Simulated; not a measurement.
Here is the system:

```xyz
5
Lattice="3.8419 0.0000 -0.0922 0.0000 3.8419 0.0000 -0.1077 0.0000 4.4871" Properties=species:S:1:pos:R:3 pbc="T T T"
Ti     1.8604     1.9210     2.0841
Pb    -0.0761     0.0000     0.1054
O      1.8592     1.9210     3.8266
O      1.9198     0.0000     1.6256
O     -0.0272     1.9210     1.6698
```

No spin polarisation.

All numbers come from r2SCAN, no spin-orbit coupling. Settings: 9×9×8 k-points, 0.05 eV Fermi–Dirac smearing.

**Question.** Predict the stress and smallest direct gap.

**Answer.** Stress (xx, yy, zz, yz, xz, xy; compression positive): (0.44, 0.22, 0.29, 0.00, 2.52, 0.00) GPa
Smallest direct gap: 3.17 eV

With Pb present, leaving out spin-orbit coupling can change the band edges. The cells carry an imposed strain or load. Stability against distortions was not tested. All final runs are without spin polarisation. The cell was made from PbTiO$_{3}$ (space group P4mm, No. 99) by this change: tensor shear ε_xz = −2.40 %.
